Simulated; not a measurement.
The parent structure is ZnS in the wurtzite structure (space group P6_3mc, No. 186; a = 3.845 Å, c = 6.306 Å). Axes: x lies along a and z along c of the hexagonal cell.

Now apply this change: the cell is stretched by 2.68 % along x with no lateral relaxation, atoms relaxed at fixed cell.

Levels (PAW): PBE (420 eV, no spin-orbit coupling); PBE+SOC (420 eV, noncollinear with spin-orbit coupling).

The geometry is relaxed with PBE.

| Quantity | Value |
|---|---|
| PBE lowest conduction level above the VBM at special points | Γ 1.94 eV; Z 3.30 eV; Y 3.41 eV; T 3.45 eV |
| PBE hole mass | 0.17 mₑ along y, 1.7 mₑ across (at Γ) |
| PBE valence-band top at Γ | 0.00, -0.06, -0.10 eV |
| PBE electron mass | 0.16 mₑ along z, 0.17 mₑ across (at Γ) |

Q: How does going to PBE+SOC change the lowest conduction level above the VBM at special points, hole mass, valence-band top at Γ and electron mass?

A: The lowest conduction level above the VBM at special points goes from Γ 1.94 eV; Z 3.30 eV; Y 3.41 eV; T 3.45 eV to Γ 1.93 eV; Z 3.29 eV; Y 3.40 eV; T 3.44 eV; the hole mass becomes 1.4 mₑ along x, 0.18 mₑ along y, 1.0 mₑ along z (at Γ) (PBE: 0.17 mₑ along y, 1.7 mₑ across (at Γ)); the valence-band top at Γ (three highest Kramers pairs, from the VBM) goes from 0.00, -0.06, -0.10 eV to 0.00, -0.06, -0.12 eV; the electron mass remains 0.16 mₑ along z, 0.17 mₑ across (at Γ).

Single points use the geometry relaxed with PBE. Differences between runs with and without spin-orbit coupling are approximate. The levels and masses belong to the bands next to the band gap. The cells carry an imposed strain or load. Effective masses come from finite differences of ±0.01 Å⁻¹. Whether these cells are dynamically stable was not tested. Labels are those of the standard path for the cell's own space group.
